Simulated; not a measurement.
Consider the following.

```xyz
2
Lattice="4.1079 0.0000 0.0000 2.0540 3.5576 0.0000 2.0540 -1.1859 3.3161" Properties=species:S:1:pos:R:3 pbc="T T T"
Ge     0.0000     0.0000    -0.0050
Ge     4.1079     0.0000     2.4921
```

No spin polarisation.

Level of theory: PBE (plane waves to 420 eV, PAW, no spin-orbit coupling). Settings: 14×14×14 k-points, 0.05 eV Fermi–Dirac smearing.

### Question
Predict the pressure and band gap.

### Answer
The pressure (mean of the normal stresses, compression positive) comes out as -0.8 GPa. The band gap comes out as zero.

The cells carry an imposed strain or load. No phonon test of stability was made. The cell was made from Ge in the diamond structure (space group Fd-3m, No. 227) by this change: biaxial strain +0.83 %, plane normal [111], relaxed out of plane. The zero or small gap of Ge can change with the level of theory.

The program is a code for electronic structure.
